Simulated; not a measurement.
Consider the following.

```
CELL_PARAMETERS angstrom
     -2.77901     2.77901     5.54709
      2.77901    -2.77901     5.54709
      2.77901     2.77901    -5.54709
ATOMIC_POSITIONS crystal
  Cu 0.00000 0.00000 0.00000
  Cu 0.75000 0.25000 0.50000
  Zn 0.25000 0.75000 0.50000
  Ti 0.50000 0.50000 0.00000
  Se 0.63160 0.62315 0.50336
  Se 0.11980 0.12824 0.49664
  Se 0.37685 0.88020 0.00845
  Se 0.87176 0.36840 0.99155
```

No spin polarisation.

Method: PBEsol, without spin-orbit coupling, earlier PAW set. Γ-centred 8×8×8 mesh, Fermi–Dirac width 0.05 eV.

Problem. Estimate the gap character.

Solution. Indirect, X → M.

Problem. Predict the band gap.

Solution. 0.55 eV.

Problem. What is the computed smallest direct gap?

Solution. 0.91 eV.

Problem. Estimate the electron mass (principal values).

Solution. 0.45, 0.98, 0.98 mₑ (at M).

Effective masses come from finite differences of ±0.01 Å⁻¹. Stability against distortions was not tested. All final runs are without spin polarisation. The cell was made from ZnCu2SnSe4 by this change: Sn → Ti; the result is a hypothetical phase, not in the database extracts checked.
